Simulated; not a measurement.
H on the 1x1 (110) surface of NiAl (cut with top plane Al + Ni), one in a 2x2 cell, energies for each (47.3 Å²). Energies are against ½ H2(g), without zero-point or thermal terms; each row is named by its start. No converged result for: 2 more starts.

Host crystal: NiAl, a metal or without a clear band gap (PBE).

Calculation: PBE (plane waves to 420 eV, PAW).

Slab: 33 atoms, 6.3 Å thick at the start under the adsorbate (thin: gaps and levels are the slab's own); k 5x4x1, smearing 0.1 eV, dipole-corrected; 16 atoms held, the rest relaxed; each run with such symmetry as its start has; no spin (magnetic order not tried), no spin-orbit, no U, no dispersion correction.

A negative adsorption energy means that the adsorbate is more stable on the surface than in its reference. Heights count from the host atoms within 0.3 Å of the top one.

```csv
starting site,E_ads (eV),height (Å),nearest host atom (Å),bonded to,Δ work function (eV),lateral drift (Å)
top Ni,0.03,1.46,Ni 1.49,Ni,-0.03,0.0
hollow Al-Al-Ni,-0.13,1.15,Ni 1.57,Ni,-0.07,0.5
hollow Al-Ni-Ni,-0.34,0.91,Ni 1.69,2 Ni,-0.09,0.2
```
